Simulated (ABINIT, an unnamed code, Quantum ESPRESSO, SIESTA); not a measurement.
**One structure in several programs: NbC (Fm-3m, 2 atoms in the cell)**

Self-consistent single point.

```yaml
crystal:
  lattice:
    - [0.00000, 2.25405, 2.25405]
    - [2.25405, 0.00000, 2.25405]
    - [2.25405, 2.25405, 0.00000]
  atoms:
    - { symbol: Nb, position: [0.00000, 0.00000, 0.00000] }
    - { symbol: C, position: [0.50000, 0.50000, 0.50000] }
```

All programs got the same cell, k-point mesh and kind of occupations (in the unnamed code's words: kpoints.mp_grid.grid = 17 17 17; scf.occupations.method = gaussian; scf.occupations.width = 0.1 eV); potentials, basis and cutoffs are each program's usual ones.

| code | model | pressure (GPa) | k-points | cutoff |
|---|---|---|---|---|
| SIESTA | GGA PBEsol, numerical atomic orbitals DZP, PseudoDojo PBEsol standard norm-conserving potentials (rewritten from UPF to PSML) | -9.93 | 2457 | grid 300 Ry |
| unnamed code | PBEsol, PAW files made with PBE | -11.64 | 165 | default |
| Quantum ESPRESSO | PBEsol, PseudoDojo standard norm-conserving (PBESOL) pseudopotentials | -11.14 | 165 | 85 Ry |
| ABINIT | PBEsol, PAW (JTH v2.0 PBE PAW, files made for PBE) | -12.07 | 165 | 21 Ha |

The spread over the programs that give each value: pressure within 2.14 GPa.

The starting cell comes from a database of computed structures (which also holds hypothetical and non-ambient phases and stackings), without a prior relaxation at this level. On the unnamed code's run: Spin polarisation is off. In the base run, with a pressure of about -12 GPa the cell is away from its equilibrium volume at this level.

Task: Why do the programs differ, and what cannot be compared?

Result: Differences of this kind can come from the potentials, where these differ, and from what each basis and cutoff leave unconverged. The zero of total energies and Fermi levels follows the potentials and each program's conventions, so they are not compared here. SIESTA uses small atom-centred bases, whose incompleteness enters pressures, forces and empty levels differently from a plane-wave cutoff. The unnamed code's pressure is given at a fixed set of plane waves, as the other plane-wave codes print theirs; with its correction for the finite basis it is -11.51 GPa. The programs reduce the same mesh by symmetry to different extents, which changes the work and not the result. In the pressure, SIESTA (by 1.71) lies more than 1 GPa from the median of the plane-wave programs.

Left out of this page: GPAW, Elk and FLEUR (not drawn, or without a comparable value).

The unnamed code is an electronic-structure program.

Keys are those of the unnamed code.
